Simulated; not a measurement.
Structures of equal composition on the (100) surface of silicon: 1 pair of surface atoms bonded, Ge on all surface atoms, no caps; 1 pair of surface atoms bonded, Ge on all atoms bonded under the surface atoms, no caps. The slabs share one bottom face, and each structure is named by its start. These are constructed structures in small cells; real faces may alloy, dewet or reconstruct in larger ones, and not all known structures of the face are among them. Slabs of 20 Si and Ge atoms in a 2x1 cell, Fermi-Dirac smearing of 0.025 eV. Bottom of the slabs: built like the top, H on every dangling bond, free. Relaxed from the named starts with such symmetry as they have, on meshes of like density; energies extrapolated to zero smearing; spin only where a row says so; no spin-orbit coupling, no U. Brackets mark spin-polarised runs, whose order is one that fits the cell. Where a second, spin-polarised start was run, the lower counts.

Method: PBE (plane waves to 420 eV, PAW).

Question: Order them by energy per 1x1 cell (lowest first) at the level PBE.

Answer: 1 pair of surface atoms bonded, Ge on all surface atoms, no caps (0.000 eV, a narrow gap of 0.11 eV by band count), 1 pair of surface atoms bonded, Ge on all atoms bonded under the surface atoms, no caps (0.256 eV)
